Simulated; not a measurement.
The reference is MoN (space group P6_3mc, No. 186; a = 5.6853 Å, c = 5.6167 Å). Axes: x lies along a and z along c of the hexagonal cell.

Method: PBEsol, PAW, 420 eV (spin-orbit coupling left out).

For the base:

```
Property                        Result
-----------------------------  -------
Shortest interatomic distance  2.118 Å
Pressure                       0.0 GPa
Band gap                          zero
```

The change: tensor shear ε_xz = +3.75 % (engineering shear γ = 0.0750), atoms relaxed at fixed cell.

Task: Estimate the effect on the energy relative to the base.

Result: The energy increases by 48 meV/atom.

Task: Predict the new shortest interatomic distance.

Result: The shortest interatomic distance falls by 0.0559 Å, from 2.118 Å to 2.063 Å.

Task: Predict the new pressure.

Result: The pressure (mean of the normal stresses, compression positive) goes from zero to 3.3 GPa.

Task: What does the calculation give for the band gap after the change?

Result: The band gap is still zero.

Without a gap, meshes like the base's 8×8×7 leave anisotropic stresses uncertain by several tenths of a GPa, and small strain energies with them. The cells carry an imposed strain or load. Stability against distortions was not tested. All final runs are without spin polarisation.
